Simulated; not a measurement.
Start of a relaxation of antipolar orthorhombic HfO2 with two Y and one O vacancy, 48 sites, prepared with a machine-learned potential:

```xyz
47
Lattice="10.2116 0.0000 0.0000 0.0000 10.0935 0.0000 0.0000 0.0000 5.2687" Properties=species:S:1:pos:R:3 pbc="T T T"
Y      3.9860     1.2795     2.5075
Hf     8.9427     1.1705     2.4297
Hf     1.0682     8.7880     2.6652
Hf     6.3435     8.8688     2.8370
Hf     3.8592     8.8031     5.2444
Hf     8.8997     8.9600     5.0723
Y      1.2971     1.2338     0.2265
Hf     6.4032     1.1140     0.1839
Hf     1.2499     3.9438     2.8364
Hf     6.4376     3.8689     2.8273
Hf     3.8203     6.1588     2.4872
Hf     8.8698     6.2032     2.4278
Hf     1.2283     6.2202     0.1694
Hf     6.3705     6.1775     0.1782
Hf     3.8326     3.8877     5.0702
Hf     8.9682     3.8649     5.0588
O      5.1060     4.7867     1.3965
O     10.1998     4.9106     1.3348
O     -0.0204     5.3750     3.8709
O      5.1244     5.2257     3.9216
O      2.5487     5.4183     4.0067
O      7.6588     5.2576     3.9920
O      2.5264     4.8213     1.2199
O      7.6593     4.8229     1.2379
O      7.6257     0.2036     3.8807
O      2.5595     9.8111     1.5798
O      7.6609     9.8523     1.3621
O     -0.0740     9.8526     1.2670
O      5.1804     9.7760     1.3166
O      5.0154     0.0733     4.1340
O     10.2590     0.1745     3.9084
O      3.0608     3.0690     3.3194
O      8.3037     2.9340     3.2895
O      1.9516     7.1444     1.8931
O      7.0103     7.1469     1.9727
O      4.5009     7.1081     0.7091
O      9.6416     7.2624     0.6988
O      0.6052     3.1096     4.6217
O      5.6889     2.8115     4.4847
O      0.5504     2.2143     2.0570
O      5.9477     2.1396     1.8915
O      4.4992     7.8698     3.3622
O      9.4853     7.9316     3.3003
O      1.9473     8.2546     4.5325
O      7.0302     7.9304     4.6341
O      3.3419     2.0998     0.5359
O      8.3664     2.0862     0.6053
```

Method: PBE (plane waves to 420 eV, PAW). Spin–orbit coupling is left out. Its k-point mesh 2×2×4, Fermi–Dirac width 0.01 eV.

Held fixed: nothing of the cell; free forces relaxed under 0.03 eV/Å.

Question: What does it relax into, and how much energy is released?

Answer: The energy falls by 0.602 eV, and the end has space group P1.

```xyz
47
Lattice="10.3258 -0.0061 0.0492 -0.0061 10.1937 -0.0813 0.0254 -0.0425 5.3000" Properties=species:S:1:pos:R:3 pbc="T T T"
Y      3.9027     1.1147     2.5587
Hf     9.0444     1.1294     2.4903
Hf     1.1598     9.0003     2.4983
Hf     6.4593     8.9527     2.8141
Hf     4.0353     8.9622     5.1614
Hf     9.0327     8.9439     5.0362
Y      1.3708     1.1775     0.0757
Hf     6.4890     1.1636     0.2535
Hf     1.2357     3.8229     2.8923
Hf     6.4484     3.8658     2.8506
Hf     3.8461     6.2132     2.4732
Hf     8.9635     6.2221     2.4988
Hf     1.1189     6.0038     0.2769
Hf     6.4083     6.2384     0.1814
Hf     3.8993     3.8306     5.1535
Hf     8.9773     3.8045     5.0974
O      5.1246     4.8443     1.4106
O     10.2305     4.8054     1.4604
O     -0.0821     5.2781     3.9108
O      5.1334     5.2193     3.9301
O      2.5299     5.5254     4.0701
O      7.7050     5.2522     4.0184
O      2.5101     4.7613     1.3020
O      7.6897     4.8346     1.2566
O      7.7524     0.1260     3.9585
O      2.6196     9.8141     1.2414
O      7.7781     9.9100     1.3493
O     -0.0317     9.9177     1.1052
O      5.2718     9.8752     1.2668
O      5.2264     0.0901     4.1632
O     10.2709     0.1064     3.9252
O      3.0472     2.9779     3.4512
O      8.3424     2.8756     3.3409
O      1.9658     7.2256     1.7772
O      7.1458     7.2146     1.9408
O      4.5489     7.2077     0.6841
O      9.7522     7.2457     0.7377
O      0.5561     3.0441     4.6801
O      5.7928     2.8534     4.6144
O      0.6057     2.1058     2.0711
O      5.9132     2.1263     1.9770
O      4.5933     7.8948     3.3543
O      9.8587     7.8636     3.3957
O      2.5006     9.7261     3.8985
O      7.1902     7.9154     4.5816
O      3.3693     2.1160     0.6425
O      8.3928     2.0878     0.6747
```
